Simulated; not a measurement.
**Response to strain in KZnF3**

Base system: KZnF3 in the cubic perovskite structure (space group Pm-3m, No. 221; a = 4.1275 Å). Axes: x, y, z lie along the cube axes.

Strains are applied to the cell and any free atomic positions relax; under biaxial strain the out-of-plane vector relaxes too.

Method: Kohn–Sham DFT with the PBE functional, run with PAW and 420 eV plane waves, scalar-relativistic without spin-orbit coupling.

Notes on the quantities. in-plane stress: mean in-plane stress (compression positive).

| variant | smallest direct gap | ratio −ε⊥/ε∥ | in-plane stress |
|---|---|---|---|
| base | 5.22 eV | – | – |
| biaxial strain +0.50 %, plane normal [111], relaxed out of plane | 5.16 eV | – | -0.6 GPa |
| biaxial strain +1.00 %, plane normal [111], relaxed out of plane | 5.09 eV | 0.84 | -1.2 GPa |
| biaxial strain +1.50 %, plane normal [111], relaxed out of plane | 5.03 eV | 0.83 | -1.7 GPa |
| biaxial strain +2.00 %, plane normal [111], relaxed out of plane | 4.96 eV | 0.82 | -2.3 GPa |
| biaxial strain +2.50 %, plane normal [111], relaxed out of plane | 4.90 eV | 0.81 | -2.8 GPa |

Whether these cells are dynamically stable was not tested. Many cubic perovskites are stable only at high temperature; tilts and polar distortions were not tested.
